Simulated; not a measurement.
**metastable polar orthorhombic HfO2: the defect O interstitial**

These are PBE, PAW (plane waves to 420 eV) values and carry that method's errors. Cell: 96 sites, 2×2×2 repeats of a cell of 12 atoms; final energies on a 2×2×2 shifted mesh. Site at the start: void with 3O nearest, no. 1. Charged cells carry a point-charge image correction with potential alignment at far atoms. Dielectric constants: PBE linear response of the host. Host gap at this level: 4.36 eV. A cell of this size leaves errors of a few tenths of an eV. The semilocal functional narrows the gap, so deep levels can fall outside it. Spin–orbit coupling is left out, which matters for these heavy elements. Each state is the lowest found from its start.

Formation energies E_f are given with the Fermi level at the valence-band maximum. Chemical conditions: Hf-rich (Δμ(O) = -5.15 eV; only phases computed here count, gases as isolated molecules at 0 K); O-rich (Δμ(O) = 0.00 eV; only phases computed here count, gases as isolated molecules at 0 K). Reference phases: O: O2 molecule in a box.

In at least one state atoms left their starting sites on relaxation (a large move, or an atom on the emptied site), so the name describes the start.

The name describes the start; the neighbours show where the atoms ended.

Charges with a result: +1, 0, −1, −2. Others weren't obtained, and one of them could lie lower, also by skipping a charge.

```json
[
 {"charge": "+1†", "moment (μB)": "1.0", "point group": "–", "largest move off a lattice site (Å)": "0.71", "neighbours of the last O atom of the defect at the end (Å)": "O 1.38, Hf 2.14, Hf 2.18, O 2.40, O 2.45, O 2.57, O 2.58", "image correction with alignment (eV)": "0.15", "E_f, Hf-rich (eV)": "–", "E_f, O-rich (eV)": "–", "above the lowest spin state (eV)": "0.00"},
 {"charge": "0", "moment (μB)": "0.0", "point group": "C1", "largest move off a lattice site (Å)": "0.74", "neighbours of the last O atom of the defect at the end (Å)": "O 1.47, Hf 2.11, Hf 2.17, O 2.46, O 2.48, O 2.53", "image correction with alignment (eV)": "0.00", "E_f, Hf-rich (eV)": "6.82", "E_f, O-rich (eV)": "1.67", "above the lowest spin state (eV)": "0.00"},
 {"charge": "0", "moment (μB)": "not spin-polarised", "point group": "C1", "largest move off a lattice site (Å)": "0.74", "neighbours of the last O atom of the defect at the end (Å)": "O 1.47, Hf 2.11, Hf 2.17, O 2.46, O 2.48, O 2.53", "image correction with alignment (eV)": "0.00", "E_f, Hf-rich (eV)": "6.82", "E_f, O-rich (eV)": "1.67", "above the lowest spin state (eV)": "0.00"},
 {"charge": "−1", "moment (μB)": "1.0", "point group": "C1", "largest move off a lattice site (Å)": "1.08", "neighbours of the last O atom of the defect at the end (Å)": "O 2.08, Hf 2.08, Hf 2.11, Hf 2.37, O 2.38, O 2.44, O 2.45", "image correction with alignment (eV)": "-0.01", "E_f, Hf-rich (eV)": "8.47", "E_f, O-rich (eV)": "3.32", "above the lowest spin state (eV)": "0.00"},
 {"charge": "−2", "moment (μB)": "not spin-polarised", "point group": "C1", "largest move off a lattice site (Å)": "1.31", "neighbours of the last O atom of the defect at the end (Å)": "Hf 2.08, Hf 2.08, Hf 2.19, O 2.33, O 2.37, O 2.45", "image correction with alignment (eV)": "0.10", "E_f, Hf-rich (eV)": "9.34", "E_f, O-rich (eV)": "4.19", "above the lowest spin state (eV)": "0.00"}
]
```

† Not settled in this cell, so no level is given: charge +1: level within 0.1 eV of a band edge or past it.

Point groups are those of the whole cell at tolerances of 0.03 and 0.1 Å ("near" where only the looser one holds); none is given for unsettled states.

Starting moments that weren't kept: charge 0 began with 2 μB and ended with 0.0.

No other site or start that was run ended lower by more than 0.1 eV.

Transition levels above the valence-band maximum: ε(0/−1) = 1.66 eV; ε(−1/−2) = 0.87 eV. On the lower envelope of the bound states, inside the gap: (0/−2) at 1.26 eV; the others aren't thermodynamic.

Flagged in the runs: a host whose relaxation on this sampling wasn't shown to rest, a strain field that reaches the edge of the cell.
